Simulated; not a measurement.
Subject: the strain energy of Ti2O3, cell A over cell B. The value is E(A) − E(B), in meV per atom.

A: Ti2O3 (corundum, R-3c), 30 atoms in the cell, strained: lattice held at the given values; metallic (partly filled levels) with PBE; spin state with PBE: run without spin, k-point mesh 7×7×2 on the run's own vectors.
```yaml
crystal:
  lattice:
    - [5.10683, 0.00000, 0.00000]
    - [-2.55342, 4.42264, 0.00000]
    - [0.00000, 0.00000, 14.05255]
  atoms:
    - { symbol: Ti, position: [0.66667, 0.33333, 0.17858] }
    - { symbol: Ti, position: [0.66667, 0.33333, 0.48808] }
    - { symbol: Ti, position: [0.33333, 0.66667, 0.32142] }
    - { symbol: Ti, position: [0.00000, 0.00000, 0.34525] }
    - { symbol: O, position: [0.64550, 0.66667, 0.41667] }
    - { symbol: O, position: [0.68784, 0.00000, 0.25000] }
    - { symbol: O, position: [0.33333, 0.97883, 0.41667] }
    - { symbol: O, position: [0.00000, 0.68784, 0.25000] }
    - { symbol: O, position: [0.02117, 0.35450, 0.41667] }
    - { symbol: O, position: [0.31216, 0.31216, 0.25000] }
    - { symbol: Ti, position: [0.33333, 0.66667, 0.51192] }
    - { symbol: Ti, position: [0.33333, 0.66667, 0.82142] }
    - { symbol: Ti, position: [0.00000, 0.00000, 0.65475] }
    - { symbol: Ti, position: [0.66667, 0.33333, 0.67858] }
    - { symbol: O, position: [0.31216, 0.00000, 0.75000] }
    - { symbol: O, position: [0.35450, 0.33333, 0.58333] }
    - { symbol: O, position: [0.00000, 0.31216, 0.75000] }
    - { symbol: O, position: [0.66667, 0.02117, 0.58333] }
    - { symbol: O, position: [0.68784, 0.68784, 0.75000] }
    - { symbol: O, position: [0.97883, 0.64550, 0.58333] }
    - { symbol: Ti, position: [0.00000, 0.00000, 0.84525] }
    - { symbol: Ti, position: [0.00000, 0.00000, 0.15475] }
    - { symbol: Ti, position: [0.66667, 0.33333, 0.98808] }
    - { symbol: Ti, position: [0.33333, 0.66667, 0.01192] }
    - { symbol: O, position: [0.97883, 0.33333, 0.08333] }
    - { symbol: O, position: [0.02117, 0.66667, 0.91667] }
    - { symbol: O, position: [0.66667, 0.64550, 0.08333] }
    - { symbol: O, position: [0.33333, 0.35450, 0.91667] }
    - { symbol: O, position: [0.35450, 0.02117, 0.08333] }
    - { symbol: O, position: [0.64550, 0.97883, 0.91667] }
```

B: Ti2O3 (corundum, R-3c), 10 atoms in the cell; metallic (partly filled levels) with PBE; spin state with PBE: run without spin, k-point mesh 8×8×8 on the run's own vectors.
```
Ti2O3
1.0
   -2.54979     4.41637     0.00000
   -5.09958     0.00000     0.00000
   -2.54979     1.47212     4.67080
Ti O
4 6
Cartesian
 -5.09958   2.94425   4.50343
 -5.09958   2.94425   0.16737
 -2.54979   1.47212   2.50277
 -7.64938   4.41637   2.16803
 -3.34593   2.85108   1.16770
 -6.85323   3.03741   3.50310
 -6.05709   1.47212   1.16770
 -4.14208   4.41637   3.50310
 -5.89573   4.50953   1.16770
 -4.30344   1.37896   3.50310
```

All numbers come from an electronic-structure code, plane waves with PAW, the program's default PAW set, cutoff 420 eV, 500 eV for r2SCAN. The structures are at rest with PBE, within the held lattices; other levels are single points on them. HSE06 runs on coarser k-point meshes, mended by the PBE difference between the two meshes. Neutral cells; Fermi-Dirac smearing of at most 0.05 eV in the solids, energies taken to zero width. The lattices are those relaxed with PBE or held as stated, so at other levels the solids can be strained, which adds to the spread. Larger cells are relaxed from a start prepared with the learned potential CHGNet till forces fall under 0.03 eV/Å, which some starts already meet. A dispersion term (D3(BJ), or D4 for r2SCAN) was computed beside these levels and is taken off wherever the name lacks it. The PAW files were made for PBE and serve at the other functionals too. Space groups of crystals are read within 0.01 Å. No zero-point or thermal terms. Cells are local rest points, mostly with their start's symmetry.

Predict the value from r2SCAN.

2 meV/atom for A less B, too close to call.

What do the other levels give, and how wide is the spread?


```json
[
 {"Method": "PBE", "value (meV/atom)": "0", "less r2SCAN": "-2"},
 {"Method": "HSE06", "value (meV/atom)": "4", "less r2SCAN": "2"}
]
```

The levels shown span only 4 meV/atom, too little to tell them apart.
